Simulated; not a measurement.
Related cells compared by their work function (top / bottom face where they differ).

Cell A: a slab of Zn (hcp, P6₃/mmc) cut along (0001), 24 atoms, hexagonal cell of 5.29 Å (24.2 Å²), symmetry P-3m1, 12.6 Å thick under 16 Å of vacuum, in-plane vectors held at the crystal's; planes from bottom to top: Zn4 × 6; all atoms within 0.5 Å of the crystal's sites, so no reconstruction; spin state with PBE: run without spin, k-point mesh 10×10×1.
```yaml
crystal:
  lattice:
    - [5.28778, 0.00000, 0.00000]
    - [-2.64389, 4.57935, 0.00000]
    - [0.00000, 0.00000, 28.61048]
  atoms:
    - { symbol: Zn, position: [0.16667, 0.33333, 0.27941] }
    - { symbol: Zn, position: [0.33333, 0.16667, 0.36763] }
    - { symbol: Zn, position: [0.16667, 0.33333, 0.45584] }
    - { symbol: Zn, position: [0.33333, 0.16667, 0.54416] }
    - { symbol: Zn, position: [0.16667, 0.33333, 0.63237] }
    - { symbol: Zn, position: [0.33333, 0.16667, 0.72059] }
    - { symbol: Zn, position: [0.16667, 0.83333, 0.27941] }
    - { symbol: Zn, position: [0.33333, 0.66667, 0.36763] }
    - { symbol: Zn, position: [0.16667, 0.83333, 0.45584] }
    - { symbol: Zn, position: [0.33333, 0.66667, 0.54416] }
    - { symbol: Zn, position: [0.16667, 0.83333, 0.63237] }
    - { symbol: Zn, position: [0.33333, 0.66667, 0.72059] }
    - { symbol: Zn, position: [0.66667, 0.33333, 0.27941] }
    - { symbol: Zn, position: [0.83333, 0.16667, 0.36763] }
    - { symbol: Zn, position: [0.66667, 0.33333, 0.45584] }
    - { symbol: Zn, position: [0.83333, 0.16667, 0.54416] }
    - { symbol: Zn, position: [0.66667, 0.33333, 0.63237] }
    - { symbol: Zn, position: [0.83333, 0.16667, 0.72059] }
    - { symbol: Zn, position: [0.66667, 0.83333, 0.27941] }
    - { symbol: Zn, position: [0.83333, 0.66667, 0.36763] }
    - { symbol: Zn, position: [0.66667, 0.83333, 0.45584] }
    - { symbol: Zn, position: [0.83333, 0.66667, 0.54416] }
    - { symbol: Zn, position: [0.66667, 0.83333, 0.63237] }
    - { symbol: Zn, position: [0.83333, 0.66667, 0.72059] }
```

Cell B: a stack of composition Zn24Hg3 built on Zn (hcp, P6₃/mmc) (0001), with 24 atoms on that crystal's sites, 27 atoms, hexagonal cell of 5.29 Å (24.2 Å²), symmetry P3m1, 17.2 Å thick under 14 Å of vacuum, in-plane vectors held at the crystal's, which may strain the added film; planes from bottom to top: Zn4 × 6 | Hg2 | Hg; spin state with PBE: run without spin, k-point mesh 10×10×1.
```
CELL_PARAMETERS angstrom
      5.28778     0.00000     0.00000
     -2.64389     4.57935     0.00000
      0.00000     0.00000    31.24997
ATOMIC_POSITIONS crystal
  Zn 0.16676 0.33353 0.25196
  Zn 0.33321 0.16661 0.33288
  Zn 0.16659 0.33317 0.41387
  Zn 0.33347 0.16674 0.49515
  Zn 0.16641 0.33282 0.57608
  Zn 0.33348 0.16674 0.65842
  Zn 0.16676 0.83324 0.25196
  Zn 0.33333 0.66667 0.33316
  Zn 0.16659 0.83341 0.41387
  Zn 0.33333 0.66667 0.49427
  Zn 0.16641 0.83359 0.57608
  Zn 0.33333 0.66667 0.65631
  Zn 0.66667 0.33333 0.25220
  Zn 0.83339 0.16661 0.33288
  Zn 0.66667 0.33333 0.41344
  Zn 0.83326 0.16674 0.49515
  Zn 0.66667 0.33333 0.57653
  Zn 0.83326 0.16674 0.65842
  Zn 0.66647 0.83324 0.25196
  Zn 0.83339 0.66679 0.33288
  Zn 0.66683 0.83341 0.41387
  Zn 0.83326 0.66653 0.49515
  Zn 0.66718 0.83359 0.57608
  Zn 0.83326 0.66652 0.65842
  Hg 0.00000 0.00000 0.75135
  Hg 0.33333 0.66667 0.80153
  Hg 0.66667 0.33333 0.75461
```

Plane-wave PAW calculations with the program, its PAW set soft_1, cutoff 500 eV. The structures are at rest with PBE, within the held lattices; other levels are single points on them. Neutral cells; Fermi-Dirac smearing of at most 0.10 eV in the solids, energies taken to zero width. The lattices are those relaxed with PBE or held as stated, so at other levels the solids can be strained. Larger cells are relaxed from a start prepared with the learned potential CHGNet till forces fall under 0.03 eV/Å, which some starts already meet. No structure search was made; lower ones may exist. The runs are scalar-relativistic, without spin-orbit coupling. Values are for these cell sizes. A dispersion term ran beside these levels; it doesn't touch the electrons. Vacuum level less Fermi level; the slabs are metallic.

Problem. What does r2SCAN give for the work function (top / bottom face where they differ) of each cell (eV)?

Solution. 
```
cell       r2SCAN
----  -----------
A            4.18
B     4.24 / 4.17
```

With r2SCAN the top face's value of B exceeds that of A by 0.06 eV.
